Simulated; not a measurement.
Formation energy of the bound charge states of Nb_Si in alpha quartz (start: the Si site; 72-site cell, 2×2×2 Γ-centred sampling) against the Fermi level, Si-rich (Δμ(Si) = 0.00 eV, Δμ(Nb) = -1.10 eV, bounded by Nb5Si3 (I4/mcm); only phases computed here count, gases as isolated molecules at 0 K; NbSi2, the silicide that coexists with Si, is not among them, and would lower Δμ(Nb) and raise all three lines alike, leaving the crossings unchanged). These are PBE, PAW (plane waves to 420 eV) values and carry that method's errors.

Set-up: 72-site cell; 2×2×2 Γ-centred k-points; host gap 5.68 eV; charged states image-corrected; not converged in cell size; flagged in the runs: a doubtful potential alignment, a host whose relaxation on this sampling wasn't shown to rest, a strain field that reaches the edge of the cell.

Left out: charge +2 (carrier in host band states).

| E_F − E_VBM (eV) | q = +1 | q = 0 | q = −1 |
|---|---|---|---|
| 0.00 | -0.07 | 3.79 | 8.76 |
| 0.71 | 0.64 | 3.79 | 8.05 |
| 1.42 | 1.35 | 3.79 | 7.34 |
| 2.13 | 2.06 | 3.79 | 6.63 |
| 2.84 | 2.77 | 3.79 | 5.92 |
| 3.55 | 3.48 | 3.79 | 5.21 |
| 4.26 | 4.19 | 3.79 | 4.50 |
| 4.97 | 4.90 | 3.79 | 3.79 |
| 5.68 | 5.61 | 3.79 | 3.08 |

Crossings of the lowest lines: (+1/0) at 3.86 eV; (0/−1) at 4.98 eV.
